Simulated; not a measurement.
H on the 1x1 (111) surface of fcc Pd, one in a 3x3 cell, energies for each (60.6 Å²). Energies are against ½ H2(g), without zero-point or thermal terms; each row is named by its start.

Level of theory: PBE (plane waves to 420 eV, PAW).

Model: 37-atom slab, 6.8 Å thick at the start under the adsorbate (thin: gaps and levels are the slab's own), 4x4x1 mesh, Fermi-Dirac 0.1 eV, dipole correction, 18 atoms held, the rest relaxed; each run with such symmetry as its start has; no spin, no spin-orbit, no U, no dispersion correction.

A negative adsorption energy means that the adsorbate is more stable on the surface than in its reference. Starts that drift may end in the same place. Heights count from the host atoms within 0.3 Å of the top one.

| starting site | E_ads (eV) | height (Å) | nearest host atom (Å) | bonded to | Δ work function (eV) | lateral drift (Å) |
|---|---|---|---|---|---|---|
| top Pd | -0.08 | 1.59 | Pd 1.54 | Pd | 0.06 | 0.0 |
| hollow Pd-Pd-Pd over Pd at depth 2.3 Å | -0.59 | 0.81 | Pd 1.81 | 3 Pd | 0.03 | 0.0 |
| hollow Pd-Pd-Pd over Pd at depth 4.5 Å | -0.64 | 0.80 | Pd 1.81 | 3 Pd | 0.03 | 0.0 |
| bridge Pd-Pd (span 2.8 Å) | -0.64 | 0.80 | Pd 1.81 | 3 Pd | 0.03 | 0.8 |
